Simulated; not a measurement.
# (Zn,Cd)Se: Cd₇ZnSe₈

A 16-atom cell of (Zn,Cd)Se started in the zinc blende structure, site fractions Zn 0.125, Cd 0.875, short-range order -0.14 in the first shell of the mixed sites (0 is random, a negative value favours unlike neighbours), space group F-43m at the end, an ordered arrangement that its symmetry holds.

The mixing enthalpy is taken against the end members in the zinc blende type (which need not be the stable form of CdSe), relaxed in the same cell and mesh.

Level of theory: PBE (plane waves to 420 eV, PAW). Spin–orbit coupling is left out; PBE gaps are too small against experiment. Its k-point mesh 4×4×4, Fermi–Dirac width 0.01 eV.

* **volume per atom**: 28.91 Å³
* **Cd–Se bonds**: 2.677 Å on average, from 2.658 to 2.694 (28)
* **Se–Zn bonds**: 2.533 Å on average, from 2.533 to 2.533 (4)
* **mixing enthalpy per site of the mixed sublattice**: 16 meV
* **departure of the mean lattice parameter from Vegard's line**: under 0.15 %, inside the noise of the relaxations
* **PBE gap over the mesh and listed points off it**: 0.53 eV

```xyz
16
Lattice="0.0000 6.1380 6.1380 6.1380 0.0000 6.1380 6.1380 6.1380 0.0000" Properties=species:S:1:pos:R:3 pbc="T T T"
Cd     0.0145     0.0000     0.0000
Cd     3.0690     3.0545     0.0000
Cd     3.0690     0.0000     3.0545
Cd     6.1380     3.0690     3.0690
Zn     0.0000     3.0690     3.0690
Cd     3.0690     6.1380     3.0834
Cd     3.0690     3.0834     6.1380
Cd     6.1235     6.1380     6.1380
Se     1.4626     1.6064     1.6064
Se     4.6034     4.6036     1.5344
Se     4.6034     1.5344     4.6036
Se     7.6725     4.6036     4.6036
Se     1.4626     4.5316     4.5316
Se     4.6754     7.7444     4.5316
Se     4.6754     4.5316     7.7444
Se     7.6725     7.6724     7.6724
```
